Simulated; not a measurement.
The starting structures come from a database of crystals and need not be the phases stable at ambient conditions.

 Where the default PAW files enter, the runs use the earlier of the program's two default sets.

```
CELL_PARAMETERS angstrom
      4.57074     0.00000     0.00000
     -2.28537     3.95838     0.00000
      2.28537    -1.31946     3.73199
ATOMIC_POSITIONS crystal
  Mg 0.00000 0.00000 0.00000
  Te 0.75000 0.25000 0.75000
```

Space group of this cell: F-43m, zinc blende. The cell is taken as given.

All values below come from PBEsol (plane waves, PAW).

The current runs along the normal of the first two printed vectors; no spin-orbit coupling. Scaled by the factor s: all lengths (ions clamped). Meshes 8×8×8 and 12×12 across the current in all rows.

| s | mean pressure (GPa) | band gap (eV) |
|---|---|---|
| 0.98 | 2.0 | 2.56 |
| 1.00 | -0.4 | 2.30 |
| 1.02 | -2.2 | ? |

Question: Take the slope of the band gap against ln s from the two given rows, extrapolate to s = 1.02, and say what the run there gives.

Answer: Slope = (2.56 − 2.30) / ln 0.98 = -12.9 eV. The line gives 2.30 + (-12.9) × ln 1.02 = 2.05 eV. The run gives 2.05 eV, as the line does.
